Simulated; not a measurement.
Consider the energy of one form of Sc5Al11N16 over another. The value is E(A) − E(B), in meV per atom.

A: Sc5Al11N16 (P1), 64 atoms in the cell; this is a structure built by hand that this text hasn't matched to a measured one, k-point mesh 3×6×4 on the run's own vectors.
```yaml
crystal:
  lattice:
    - [13.78196, 0.01579, -0.01367]
    - [-3.43502, 5.97612, 0.01031]
    - [-0.00252, 0.00673, 8.59064]
  atoms:
    - { symbol: Al, position: [0.08407, 0.33284, 0.99422] }
    - { symbol: Al, position: [0.16071, 0.15680, 0.24044] }
    - { symbol: N, position: [0.09332, 0.34090, 0.24612] }
    - { symbol: N, position: [0.15020, 0.14758, 0.50213] }
    - { symbol: Al, position: [0.08374, 0.33274, 0.49459] }
    - { symbol: Al, position: [0.16239, 0.15829, 0.74902] }
    - { symbol: N, position: [0.09553, 0.34558, 0.74936] }
    - { symbol: N, position: [0.16149, 0.15606, 0.99396] }
    - { symbol: Al, position: [0.07941, 0.82797, 0.99308] }
    - { symbol: Al, position: [0.16034, 0.66169, 0.24709] }
    - { symbol: N, position: [0.08184, 0.83353, 0.24871] }
    - { symbol: N, position: [0.16120, 0.65986, 0.49720] }
    - { symbol: Al, position: [0.07954, 0.82841, 0.49604] }
    - { symbol: Al, position: [0.16344, 0.66390, 0.73948] }
    - { symbol: N, position: [0.08344, 0.82931, 0.74598] }
    - { symbol: N, position: [0.15044, 0.65147, 0.99796] }
    - { symbol: Al, position: [0.32753, 0.32671, 0.98887] }
    - { symbol: Sc, position: [0.41246, 0.16506, 0.24236] }
    - { symbol: N, position: [0.31787, 0.31759, 0.24283] }
    - { symbol: N, position: [0.40860, 0.14692, 0.50285] }
    - { symbol: Sc, position: [0.32342, 0.32411, 0.50389] }
    - { symbol: Al, position: [0.41396, 0.16104, 0.74788] }
    - { symbol: N, position: [0.32883, 0.32712, 0.75402] }
    - { symbol: N, position: [0.41957, 0.18091, 0.98748] }
    - { symbol: Sc, position: [0.32360, 0.82407, 0.99064] }
    - { symbol: Sc, position: [0.41371, 0.66112, 0.24984] }
    - { symbol: N, position: [0.31932, 0.81936, 0.25068] }
    - { symbol: N, position: [0.42043, 0.68252, 0.50517] }
    - { symbol: Al, position: [0.32710, 0.82709, 0.49902] }
    - { symbol: Al, position: [0.41498, 0.66902, 0.74367] }
    - { symbol: N, position: [0.32723, 0.82845, 0.73849] }
    - { symbol: N, position: [0.40967, 0.64751, 0.98833] }
    - { symbol: Al, position: [0.58637, 0.34046, 0.99426] }
    - { symbol: Sc, position: [0.67600, 0.18044, 0.24474] }
    - { symbol: N, position: [0.58713, 0.35123, 0.24162] }
    - { symbol: N, position: [0.67706, 0.16775, 0.50293] }
    - { symbol: Sc, position: [0.58322, 0.33217, 0.49790] }
    - { symbol: Al, position: [0.66852, 0.17359, 0.74773] }
    - { symbol: N, position: [0.57736, 0.31736, 0.75217] }
    - { symbol: N, position: [0.67512, 0.18948, 0.98870] }
    - { symbol: Sc, position: [0.58526, 0.83437, 0.99424] }
    - { symbol: Al, position: [0.67341, 0.67087, 0.24777] }
    - { symbol: N, position: [0.59055, 0.82921, 0.25067] }
    - { symbol: N, position: [0.67568, 0.68778, 0.49179] }
    - { symbol: Al, position: [0.58864, 0.84292, 0.49854] }
    - { symbol: Sc, position: [0.67210, 0.67013, 0.74509] }
    - { symbol: N, position: [0.58047, 0.84466, 0.73992] }
    - { symbol: N, position: [0.67721, 0.66546, 0.99991] }
    - { symbol: Al, position: [0.83852, 0.34859, 0.99264] }
    - { symbol: Sc, position: [0.91995, 0.16816, 0.24533] }
    - { symbol: N, position: [0.84561, 0.36178, 0.24291] }
    - { symbol: N, position: [0.91941, 0.17201, 0.49652] }
    - { symbol: Al, position: [0.83836, 0.34157, 0.50153] }
    - { symbol: Sc, position: [0.92093, 0.17220, 0.74693] }
    - { symbol: N, position: [0.83178, 0.34822, 0.74732] }
    - { symbol: N, position: [0.91705, 0.16409, 0.99563] }
    - { symbol: Al, position: [0.83839, 0.82988, 0.99813] }
    - { symbol: Al, position: [0.92093, 0.67253, 0.24813] }
    - { symbol: N, position: [0.83403, 0.81709, 0.24802] }
    - { symbol: N, position: [0.91808, 0.66534, 0.49722] }
    - { symbol: Al, position: [0.83877, 0.83557, 0.49558] }
    - { symbol: Al, position: [0.92053, 0.66883, 0.74496] }
    - { symbol: N, position: [0.84376, 0.82915, 0.74299] }
    - { symbol: N, position: [0.92008, 0.67214, 0.99404] }
```

B: Sc5Al11N16 (P1), 64 atoms in the cell; this is a structure built by hand that this text hasn't matched to a measured one, k-point mesh 3×6×4 on the run's own vectors.
```
CELL_PARAMETERS angstrom
     13.08741     0.01764     0.00286
     -3.26078     5.67680     0.00093
      0.00903    -0.00066    10.08983
ATOMIC_POSITIONS crystal
  Al 0.08123 0.32824 0.99978
  Al 0.15937 0.15702 0.24649
  N  0.09313 0.34392 0.18865
  N  0.14898 0.14676 0.43615
  Al 0.08435 0.33387 0.50022
  Al 0.16745 0.16151 0.75250
  N  0.10121 0.34677 0.68834
  N  0.16143 0.15514 0.94246
  Al 0.07824 0.82680 0.99999
  Al 0.16221 0.66303 0.25031
  N  0.08133 0.83090 0.19189
  N  0.16447 0.66235 0.44393
  Al 0.07922 0.82704 0.49813
  Al 0.16341 0.66382 0.74692
  N  0.08485 0.83279 0.68933
  N  0.14462 0.64328 0.93465
  Al 0.32617 0.32582 0.99629
  Sc 0.41037 0.16045 0.23603
  N  0.31636 0.31999 0.18746
  N  0.40463 0.14074 0.44330
  Sc 0.32477 0.32642 0.50047
  Al 0.41627 0.16742 0.75693
  N  0.33270 0.32721 0.70638
  N  0.42459 0.19060 0.95028
  Sc 0.32269 0.82384 0.98336
  Sc 0.41443 0.66532 0.24590
  N  0.31750 0.81479 0.18676
  N  0.42222 0.68828 0.45715
  Al 0.32858 0.82934 0.50780
  Al 0.41286 0.66196 0.74915
  N  0.32984 0.83430 0.70516
  N  0.40805 0.64197 0.93928
  Al 0.59024 0.34884 0.00148
  Sc 0.67545 0.17550 0.24093
  N  0.58941 0.35730 0.19475
  N  0.67702 0.16244 0.44840
  Sc 0.58099 0.32553 0.49311
  Al 0.66630 0.17530 0.75370
  N  0.57356 0.30797 0.69824
  N  0.67579 0.19436 0.94632
  Sc 0.58619 0.83150 0.98667
  Al 0.67298 0.67405 0.25340
  N  0.59058 0.82423 0.19160
  N  0.67456 0.69112 0.44971
  Al 0.58726 0.84579 0.50645
  Sc 0.67124 0.66346 0.73981
  N  0.57904 0.84584 0.70216
  N  0.67954 0.66358 0.94363
  Al 0.84023 0.34856 0.99604
  Sc 0.92037 0.16989 0.24652
  N  0.84728 0.36424 0.18340
  N  0.91950 0.17538 0.46043
  Al 0.83555 0.33964 0.50530
  Sc 0.92282 0.17461 0.74292
  N  0.82828 0.34798 0.69525
  N  0.91539 0.15989 0.95531
  Al 0.83692 0.82834 0.00320
  Al 0.92018 0.67052 0.25062
  N  0.83244 0.81490 0.19437
  N  0.91641 0.66265 0.44140
  Al 0.83998 0.83921 0.49848
  Al 0.92134 0.67144 0.75005
  N  0.84589 0.83075 0.68507
  N  0.91975 0.67352 0.93980
```

Plane-wave PAW calculations with the program, its default PAW set, cutoff 420 eV, 500 eV for r2SCAN. The structures are at rest with PBE; other levels are single points on them. Neutral cells; Fermi-Dirac smearing of at most 0.05 eV in the solids, energies taken to zero width. The lattices are those relaxed with PBE, so at other levels the solids can be strained, which adds to the spread. Larger cells are relaxed from a start prepared with the learned potential CHGNet, on a coarser mesh till forces fall under 0.03 eV/Å, which some starts already meet. A dispersion term (D3(BJ), or D4 for r2SCAN) was computed beside these levels and is taken off wherever the name lacks it. The PAW files were made for PBE and serve at the other functionals too. Space groups of crystals are read within 0.01 Å. Nuclei at rest; no vibrational terms. No structure search was made; lower ones may exist.

Task: Estimate the value that PBE returns for this input.

Result: 39 meV/atom for A less B, so Sc5Al11N16 (P1) (B) lies lower.

Task: List the value at the remaining levels and say how far they part.

Result: 
| Functional | value (meV/atom) | less PBE |
|---|---|---|
| r2SCAN | 38 | -1 |

The levels shown span only 1 meV/atom, too little to tell them apart.
